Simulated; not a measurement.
Cell and atoms of molten silicon (Si₆₄): The frame is taken from the liquid, at a set temperature of 1900 K (mean kinetic temperature of the stretch 1928 K), run with the CHGNet potential and a short-range wall. The volume is set by the preparation, not predicted. It is a model cell: composition and starting density were chosen by hand, and all elements were melted together. Levels lie close to the Fermi energy in this frame, and no moments were tried. The stretch lasted under a few ps.

```
CELL_PARAMETERS angstrom
     11.12623     0.00000     0.00000
      0.00000    11.12623     0.00000
      0.00000     0.00000    11.12623
ATOMIC_POSITIONS crystal
  Si 0.80390 0.48459 0.26928
  Si 0.54033 0.11924 0.47995
  Si 0.71505 0.10121 0.58915
  Si 0.04347 0.61070 0.61833
  Si 0.21663 0.00379 0.87368
  Si 0.38731 0.15925 0.16637
  Si 0.10894 0.45250 0.11453
  Si 0.86597 0.17356 0.84148
  Si 0.76768 0.62447 0.93136
  Si 0.16025 0.38000 0.43566
  Si 0.89526 0.76686 0.51582
  Si 0.37616 0.69123 0.58868
  Si 0.91820 0.18275 0.65402
  Si 0.94818 0.34163 0.26082
  Si 0.61784 0.58066 0.70110
  Si 0.48411 0.79166 0.73936
  Si 0.18393 0.99242 0.67357
  Si 0.96953 0.90385 0.78969
  Si 0.32034 0.09931 0.35290
  Si 0.85116 0.02423 0.23675
  Si 0.06102 0.83996 0.61748
  Si 0.12026 0.30218 0.96580
  Si 0.16003 0.45265 0.65471
  Si 0.68835 0.79504 0.48559
  Si 0.36597 0.50923 0.71600
  Si 0.70128 0.67271 0.27965
  Si 0.55445 0.37208 0.68583
  Si 0.64468 0.04107 0.29493
  Si 0.80607 0.19110 0.41769
  Si 0.97348 0.04949 0.50015
  Si 0.30164 0.78546 0.02148
  Si 0.50500 0.66127 0.90599
  Si 0.57646 0.36726 0.45672
  Si 0.64398 0.86214 0.95968
  Si 0.45039 0.95512 0.88026
  Si 0.40823 0.51451 0.07439
  Si 0.13639 0.13284 0.22733
  Si 0.94206 0.97172 0.99652
  Si 0.31557 0.42821 0.91310
  Si 0.96793 0.52629 0.42087
  Si 0.56066 0.86345 0.34767
  Si 0.59603 0.51391 0.16331
  Si 0.20035 0.73856 0.81922
  Si 0.24013 0.32427 0.24144
  Si 0.99377 0.64978 0.82477
  Si 0.22050 0.95089 0.14604
  Si 0.38924 0.23228 0.63003
  Si 0.05458 0.81600 0.10310
  Si 0.11050 0.10455 0.00985
  Si 0.37394 0.42114 0.50142
  Si 0.04049 0.34632 0.77959
  Si 0.67383 0.07812 0.82065
  Si 0.15950 0.16802 0.53860
  Si 0.76818 0.35951 0.55065
  Si 0.11900 0.62049 0.98970
  Si 0.54093 0.31158 0.96742
  Si 0.94593 0.84185 0.28375
  Si 0.85600 0.68991 0.12400
  Si 0.72452 0.91050 0.66277
  Si 0.73371 0.38357 0.09222
  Si 0.68844 0.29452 0.82740
  Si 0.83568 0.40307 0.91086
  Si 0.52558 0.63232 0.42613
  Si 0.53301 0.32711 0.24744
```

Computed with PBE, scalar-relativistic without spin-orbit coupling (plane waves to 420 eV, PAW). Sampling: one k-point at (1/4, 1/4, 1/4); Fermi-Dirac width 0.1 eV; no spin polarisation. One k-point is coarse where levels lie close to the Fermi energy, as here: forces can move by some tenths of an eV/Å on a denser mesh.

**Question.** What static pressure (without the ions' kinetic part) does the frame have on this sampling and cutoff?

**Answer.** -2.14 GPa

**Question.** List the forces that the calculation returns.

**Answer.** 
```csv
atom,Fx,Fy,Fz
Si1,0.07,1.21,0.56
Si2,-0.86,0.45,-0.36
Si3,-0.27,0.05,0.76
Si4,-0.89,1.35,-0.03
Si5,1.69,-1.60,-0.01
Si6,0.80,1.10,-0.24
Si7,-0.72,-1.08,0.94
Si8,0.13,-0.91,2.78
Si9,0.15,0.35,-0.46
Si10,-0.34,-0.16,0.43
Si11,0.21,-0.12,-1.42
Si12,0.24,-0.68,-0.09
Si13,0.77,1.12,-1.39
Si14,1.29,-0.87,-0.10
Si15,-0.44,0.62,0.13
Si16,0.56,0.87,0.45
Si17,0.38,0.77,-0.71
Si18,-0.79,-0.32,0.59
Si19,-0.18,-0.40,1.40
Si20,0.25,0.63,-0.38
Si21,0.31,-1.01,-0.82
Si22,1.10,1.44,-0.35
Si23,1.37,-0.63,-0.70
Si24,0.22,-0.90,0.85
Si25,0.11,-0.01,-0.53
Si26,-0.73,0.36,-0.16
Si27,-0.47,-0.03,-0.38
Si28,0.07,1.34,-0.16
Si29,0.96,-0.52,-1.23
Si30,0.24,0.17,-0.56
Si31,0.05,-0.25,-0.58
Si32,0.75,-0.12,0.40
Si33,-0.09,-0.41,-0.31
Si34,0.03,-0.43,-0.42
Si35,-0.12,0.14,-0.16
Si36,-0.26,1.19,-0.07
Si37,-1.24,0.78,0.47
Si38,-0.59,0.43,0.15
Si39,-0.31,-0.87,-0.36
Si40,0.01,-0.60,0.50
Si41,-1.13,-0.67,-0.64
Si42,-0.46,1.38,0.34
Si43,0.59,0.74,-0.39
Si44,0.19,0.00,-0.36
Si45,-1.36,0.75,-0.05
Si46,0.79,-0.43,-0.02
Si47,0.29,0.04,-0.88
Si48,-0.05,-0.94,-0.59
Si49,-0.58,-0.15,1.09
Si50,-0.56,0.13,0.42
Si51,-1.60,-0.55,0.08
Si52,-0.84,-1.05,-0.12
Si53,0.32,0.05,-0.78
Si54,0.96,0.27,0.10
Si55,0.44,0.92,0.87
Si56,-1.38,0.12,1.38
Si57,-0.62,-0.85,1.09
Si58,-0.09,-0.16,0.25
Si59,0.16,-0.81,1.24
Si60,0.24,-1.24,-0.02
Si61,-0.71,-0.12,-1.42
Si62,1.78,0.75,-0.61
Si63,0.12,0.18,0.75
Si64,0.05,-0.84,-0.17
```
(forces in eV/Å)
